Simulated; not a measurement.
Here is the system:

```xyz
2
Lattice="0.0000 1.7471 1.7471 1.7471 0.0000 1.7471 1.7471 1.7471 0.0000" Properties=species:S:1:pos:R:3 pbc="T T T"
C      0.0000     0.0000     0.0000
C      0.8736     0.8736     0.8736
```

All values below come from PBEsol, finite-displacement electron-phonon coupling, linearised Boltzmann equation (plane waves, PAW, scalar-relativistic). Condition of this run: hydrostatic pressure 25 GPa (the target of the relaxation). Geometry: relaxed with this functional, without spin-orbit coupling, then loaded as said.

Problem. What phonon-limited electron drift mobility does this give at 300 K?

Solution. 1690 cm²/(V·s).

Scattering by harmonic phonons alone: no impurities, screening or carrier-carrier scattering, bands fixed at 0 K. A 60×60×60 fine mesh gives 1734 cm²/(V·s), the 120×120×120 mesh used here 1689. The mesh was bound by memory.
